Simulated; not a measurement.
Given:

```yaml
crystal:
  lattice:
    - [4.15259, 0.00000, 0.00000]
    - [-2.07629, 3.78792, 0.00000]
    - [0.00000, 0.00000, 6.55351]
  atoms:
    - { symbol: Cd, position: [0.00000, 0.00000, 0.00000] }
    - { symbol: I, position: [0.66624, 0.33247, 0.25525] }
    - { symbol: I, position: [0.33376, 0.66753, 0.74475] }
```

No spin polarisation.

The values are results of an electronic-structure code, PBEsol-D3(BJ), PAW, cutoff 420 eV, spin-orbit coupling left out, earlier PAW set, not measurements. Settings: 9×9×5 k-points, 0.05 eV Fermi–Dirac smearing.

**Question.** Predict the gap character and space group.

**Answer.** 
* **Gap character**: indirect, Γ–C (23 % along) → k = (0.444, 0, 0.400) in the run's primitive reciprocal basis (a point of the 9×9×5 mesh, so the conduction-band minimum is located only to within the mesh spacing)
* **Space group**: C2/m (No. 12)

With I present, leaving out spin-orbit coupling can change the band edges. The cells carry an imposed strain or load. Stability against distortions was not tested. The cell was made from CdI₂ in the CdI2 type structure (space group P-3m1, No. 164; layered, stacked along the Cartesian z axis) by this change: uniaxial strain ε_yy = +5.33 %.
